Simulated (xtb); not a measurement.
xtb 6.7.1, GFN1-xTB: Mo(O)(NtBu)(Cl)(OSiH3) (CC(C)(C)[N]=[Mo](=[O])([Cl])[O][SiH3]), 22 atoms. The geometry is a generated start, not checked to be a minimum at this level.

```yaml
run_flags: --grad
method: GFN1-xTB
"--acc": 1 (default)
"--etemp (K)": 300 (default)
basis_functions: 82
valence_electrons: 62
```

```xyz
22

Mo     0.5127     1.9288    -0.3019
O      0.8242     2.4893     1.2095
N     -0.4324     0.4722    -0.2996
C     -1.0779    -0.5847     0.3755
C     -0.7924    -1.9228    -0.3256
C     -0.5171    -0.6122     1.8102
C     -2.5911    -0.3124     0.4107
H     -1.2385    -2.7423     0.2306
H     -1.2003    -1.9124    -1.3325
H      0.2837    -2.0730    -0.3880
H     -0.9885    -1.3946     2.4014
H      0.5609    -0.7820     1.7673
H     -0.6921     0.3612     2.2765
H     -3.1004    -1.0783     0.9908
H     -2.7695     0.6647     0.8629
H     -2.9902    -0.3078    -0.6010
Cl    -0.7692     3.3974    -1.3066
O      2.0269     1.5073    -1.1966
Si     3.4609     0.8542    -1.5677
H      4.3964     1.2072    -0.4867
H      3.8441     1.4417    -2.8611
H      3.2498    -0.6012    -1.6682
```

Charge 0 and multiplicity 1 are set for this test and not shown to be the ground state.

One run each on 1 thread. Values of broydamp tried: 0.02, 0.05, 0.1, 0.2, 0.4 (default), 0.6, 0.8, 1.

Problem. Which value of broydamp needs the fewest SCC iterations, and what happens away from it?

Solution. Fewest SCC iterations, within one of each other: 0.2 with 13, 0.4 (default) with 12, 0.6 with 12, 0.8 with 13. The count rises to 21 at 0.02. All converge to one solution.

| broydamp | SCC iterations | end |
|---|---|---|
| 0.02 | 21 | same solution |
| 0.05 | 20 | same solution |
| 0.1 | 16 | same solution |
| 0.2 | 13 | same solution |
| 0.4 (default) | 12 | same solution |
| 0.6 | 12 | same solution |
| 0.8 | 13 | same solution |
| 1 | 14 | same solution |
